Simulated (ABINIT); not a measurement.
**One base run on HCl (Cmc2_1, 4 atoms in the cell) and variants with one or two settings moved**

```xyz
4
Lattice="2.9125 -2.5265 0.0000 2.9125 2.5265 0.0000 0.0000 0.0000 5.3730" Properties=species:S:1:pos:R:3 pbc="T T T"
H      2.9125    -2.1172     0.9134
H      2.9125     2.1172     3.5999
Cl     2.9125    -1.2632     0.0000
Cl     2.9125     1.2632     2.6865
```

Base run A: PBEsol, norm-conserving pseudopotentials (PseudoDojo nc-sr-04 PBEsol standard) (ABINIT), self-consistent single point.

Its settings: pseudos = [H.upf, Cl.upf]; ecut = 72 Ry; occopt = 6; tsmear = 0.00999582 Ha; ngkpt = 5 5 3; nshiftk = 1; shiftk = 0 0 0; potentials = PseudoDojo nc-sr-04 PBEsol standard; nband = 13; kptopt = 1; nstep = 80; tolvrs = 1e-12.

The starting cell comes from a database of published, mostly measured structures (it also holds non-ambient and calculated ones), without a prior relaxation at this level. In the base run, forces exceed 1 eV/Å.

ΔF is the free energy per atom less that of run A. A dash stands where there is no value to compare (another energy zero or no entropy term, no result, no spin, no clean gap, or a mesh too coarse for one). Absolute energies have different zeros for different potentials, functionals, Hubbard and dispersion terms and are not compared across them.

Run A gave: pressure (GPa) 2.87; largest force (eV/Å) 1.828; gap on the mesh (eV) 5.681; k-points 18.

Runs:
- B: tsmear: 0.00999582 Ha → 0.00091873 Ha
- C: ngkpt: 5 5 3 → 3 3 3; shiftk: 0 0 0 → 0.5 0.5 0.5
- D: boxcutmin: default → 1.7321
- E: tolvrs: 1e-12 → default; toldfe: default → 3.7e-12 Ha
- F: nnsclo: default → 3
- G: diemix: default → 0.4
- H: potentials: PseudoDojo nc-sr-04 PBEsol standard → PseudoDojo nc-fr-04 PBEsol standard (fully relativistic potentials, but run without spin–orbit coupling)
- I: istwfk: default → *1

Q: What does run C change against A?

A: The free energy is nearly the same (within 1 meV/atom), the pressure hardly changes (2.87 to 2.84 GPa), the largest force moves little (1.828 to 1.827 eV/Å) and the gap on the mesh goes from 5.681 to 6.810 eV. That rise is an artefact of sampling: the shifted mesh leaves out Γ, which run A's mesh includes, so it misses band edges and overstates the gap.

```json
[
 {"run": "A", "ΔF (meV/atom)": "0.00", "pressure (GPa)": "2.87", "largest force (eV/Å)": "1.828", "gap on the mesh (eV)": "5.681", "k-points": "18"},
 {"run": "B", "ΔF (meV/atom)": "0.00", "pressure (GPa)": "2.87", "largest force (eV/Å)": "1.828", "gap on the mesh (eV)": "5.681", "k-points": "18"},
 {"run": "C", "ΔF (meV/atom)": "-1.00", "pressure (GPa)": "2.84", "largest force (eV/Å)": "1.827", "gap on the mesh (eV)": "6.810", "k-points": "8"},
 {"run": "D", "ΔF (meV/atom)": "0.00", "pressure (GPa)": "2.87", "largest force (eV/Å)": "1.828", "gap on the mesh (eV)": "5.681", "k-points": "18"},
 {"run": "E", "ΔF (meV/atom)": "0.00", "pressure (GPa)": "2.87", "largest force (eV/Å)": "1.828", "gap on the mesh (eV)": "5.681", "k-points": "18"},
 {"run": "F", "ΔF (meV/atom)": "0.00", "pressure (GPa)": "2.87", "largest force (eV/Å)": "1.828", "gap on the mesh (eV)": "5.681", "k-points": "18"},
 {"run": "G", "ΔF (meV/atom)": "0.00", "pressure (GPa)": "2.87", "largest force (eV/Å)": "1.828", "gap on the mesh (eV)": "5.681", "k-points": "18"},
 {"run": "H", "ΔF (meV/atom)": "–", "pressure (GPa)": "2.87", "largest force (eV/Å)": "1.831", "gap on the mesh (eV)": "5.681", "k-points": "18"},
 {"run": "I", "ΔF (meV/atom)": "0.00", "pressure (GPa)": "2.87", "largest force (eV/Å)": "1.828", "gap on the mesh (eV)": "5.681", "k-points": "18"}
]
```
